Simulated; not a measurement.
We look at the formation energy of Ti2AlN (P6₃/mmc) from the elements. Reaction: 2 Ti (hcp) + Al (fcc) + 1/2 N2 (gas) → Ti2AlN (P6₃/mmc). A negative value means that the right-hand side lies lower. The value is per atom of the solid.

Ti2AlN (P6₃/mmc), 8 atoms in the cell; this is a cell whose start was taken from, or built on, an entry of a structure database, and that this text hasn't matched to a measured one; spin state with PBE: run without spin, k-point mesh 18×18×4 on the run's own vectors.
```
AlTi2N
1.0
    2.99408     0.00000     0.00000
   -1.49704     2.59295     0.00000
    0.00000     0.00000    13.64341
Ti Al N
4 2 2
Direct
  0.33333   0.66667   0.08519
  0.66667   0.33333   0.91481
  0.66667   0.33333   0.58519
  0.33333   0.66667   0.41481
  0.33333   0.66667   0.75000
  0.66667   0.33333   0.25000
  0.00000   0.00000   0.00000
  0.00000   0.00000   0.50000
```

Ti (hcp, P6₃/mmc), 2 atoms in the cell; spin state with PBE: run without spin, k-point mesh 24×24×14 on the run's own vectors. Conventional cell: a = 2.940 Å, b = 2.940 Å, c = 4.654 Å, α = 90.00°, β = 90.00°, γ = 120.00°.

Al (fcc, Fm-3m), 1 atom in the cell, k-point mesh 26×26×26 on the run's own vectors. Conventional cell: a = 4.041 Å, b = 4.041 Å, c = 4.041 Å, α = 90.00°, β = 90.00°, γ = 90.00°.

An isolated N2 molecule (singlet) in a box of 11 × 11 × 13 Å.

Computed with an electronic-structure code (plane waves, PAW), its PAW set soft_1, cutoff 420 eV. The structures are at rest with PBE. Neutral cells; Fermi-Dirac smearing of at most 0.10 eV in the solids, energies taken to zero width. A dispersion term (D3(BJ), or D4 for r2SCAN) was computed beside these levels and is taken off wherever the name lacks it. Space groups of crystals are read within 0.01 Å. Static lattices, no vibrational contributions. The structures are the rest points that the relaxations reached, not proven lowest.

Problem. Predict the value from PBE.

Solution. -1.17 eV/atom, for 2 Ti (hcp) + Al (fcc) + 1/2 N2 (gas) → Ti2AlN (P6₃/mmc).

The program is a quantum-chemistry and plane-wave code.
